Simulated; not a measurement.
# Energy of rock-salt AgI (model structure) less that of wurtzite AgI, by level of theory

No measured value is used here.

```tsv
level (code)	value (meV/atom)
LDA	36
PBE	93
PBEsol	50
PBE-D3(BJ)	-4
PBE-D4	-8
rVV10	2
```

Each level is taken at its own relaxed cell. The program's density-functional and Hartree–Fock values are scalar-relativistic unless marked +SOC, with PAW data made under PBE.

A model structure was made by putting elements into a prototype or built by hand; it is no filed structure, need not be a known phase, and can be a saddle point held by its symmetry.

The program is a quantum-chemistry and plane-wave code.
